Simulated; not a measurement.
We look at the strain energy of Si, cell A over cell B. The value is E(A) − E(B), in meV per atom.

A: Si (distorted diamond, Imma), 4 atoms in the cell, strained: lattice held at the given values, k-point mesh 6×8×8 on the run's own vectors.
```
Si
1.0
    5.44100     0.00000     0.00000
    0.00000     3.84737     0.00000
    0.00000     0.00000     3.83324
Si
4
Direct
  0.00019   0.00000   0.00000
  0.24981   0.50000   0.00000
  0.50019   0.50000   0.50000
  0.74981   0.00000   0.50000
```

B: Si (diamond, Fd-3m), 2 atoms in the cell, k-point mesh 10×10×10 on the run's own vectors.
```
Si
1.0
    0.00000     2.73485     2.73485
    2.73485     0.00000     2.73485
    2.73485     2.73485     0.00000
Si
2
Direct
  0.75000   0.75000   0.75000
  0.50000   0.50000   0.50000
```

Computed with an electronic-structure code (plane waves, PAW), its PAW set soft_1, cutoff 420 eV, 500 eV for r2SCAN. The structures are at rest with PBE, within the held lattices; other levels are single points on them. HSE06 runs on coarser k-point meshes, mended by the PBE difference between the two meshes. Neutral cells; Fermi-Dirac smearing of at most 0.05 eV in the solids, energies taken to zero width. The lattices are those relaxed with PBE or held as stated, so at other levels the solids can be strained, which adds to the spread. A dispersion term (D3(BJ), or D4 for r2SCAN) was computed beside these levels and is taken off wherever the name lacks it. Nuclei at rest; no vibrational terms.

### Question
Predict the value from HSE06.

### Answer
-3 meV/atom for A less B, so Si (distorted diamond, Imma) (A) lies lower. This doesn't make diamond unstable to the distortion: B is held at PBE's lattice, which is too long for HSE06, while A is denser. Relaxed with HSE06, diamond would lie lower.

### Question
What do the other levels give, and how wide is the spread?

### Answer
| Method | value (meV/atom) | less HSE06 |
|---|---|---|
| PBE | 3 | 6 |
| r2SCAN | -1 | 2 |

The levels shown span 6 meV/atom, from HSE06 (-3) to PBE (3). They disagree on the sign, mainly because B sits at PBE's own minimum but is stretched at the other levels. The k-point meshes of A and B differ, so differences this small are rough.

The program is a first-principles code.
